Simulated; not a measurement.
**How far PBE and PBEsol+U part for perovskite SrVO3**

The parent structure is SrVO3 in the cubic perovskite structure (space group Pm-3m, No. 221; a = 3.858 Å).

(Cell as relaxed with PBE.)

Levels (PAW): PBE (420 eV, scalar-relativistic without spin-orbit coupling); PBEsol+U (U_eff on d states: V 3.25 eV)/PAW, no spin-orbit coupling.

Each level relaxes its own structure.

| quantity | PBE | PBEsol+U |
|---|---|---|
| volume per atom | 11.48 Å³ | ___ |
| space group | Pm-3m (No. 221) | ___ |
| band gap | zero | ___ |
| magnetic state | non-magnetic | ___ |
| largest site moment | 0.00 μB | ___ |

Problem. Predict the PBEsol+U column.

Solution. 
- volume per atom, PBEsol+U: 11.32 Å³
- space group, PBEsol+U: R-3m (No. 166)
- band gap, PBEsol+U: zero
- magnetic state, PBEsol+U: ferromagnetic
- largest site moment, PBEsol+U: 0.86 μB

PBE's volume per atom lies 0.16 Å³ above PBEsol+U's (1.5 %); they disagree on the space group; they disagree on the magnetic state; PBE's largest site moment lies 0.86 μB below PBEsol+U's; the two agree on the band gap. Neither level is exact; PBEsol+U is the comparison here, not a measurement.

The magnetic state is the one reached from the starting moments; the real material's order can differ, and small cells can't hold many antiferromagnetic ones. No phonon test of stability was made. Starting moments died away under PBE; another magnetic solution may exist. No Hubbard U is applied in the runs without +U, and correlation can decide whether such a compound is a metal. The PBEsol+U run started in Pm-3m and relaxed to R-3m with ferromagnetic order; real SrVO3 is a cubic, paramagnetic metal. Spin-polarised in the final run: PBEsol+U base; the other runs are not. An odd electron count without spin: SrVO3. The U values are a database's picks, fitted on other projectors than the ortho-atomic ones used here.
